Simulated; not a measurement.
For ZrO2 (P4₂/nmc, No. 137; high-temperature phase), PBE-D3(BJ) (plane waves, PAW) gives:

```
Item                             Result
------------------------------  -------
equilibrium lattice constant a  3.601 Å
c axis length                   5.224 Å
bulk modulus B0                 171 GPa
band gap                        4.06 eV
```

Task: What does r²SCAN+rVV10 (PAW) give for the same quantities?

Result: 
- lattice constant a: 3.593 Å (drops by 0.2 %)
- lattice parameter c: 5.204 Å (decreases by 0.4 %)
- bulk modulus: 189 GPa (rises by 11 %)
- band gap: 4.60 eV (grows by 0.54 eV)

Changes are worked out from the printed values.

Unless a cell is named, each level is at its own relaxed cell (PBE-D3(BJ) 11.29, r²SCAN+rVV10 11.20 Å³/atom).

Levels without +SOC have no spin–orbit coupling; where heavier elements are present it shifts gaps, mostly down, and can invert bands. Density-functional gaps are differences of (generalised) Kohn–Sham levels.

The program's density-functional and Hartree–Fock values are scalar-relativistic unless marked +SOC, with PAW data made under PBE.
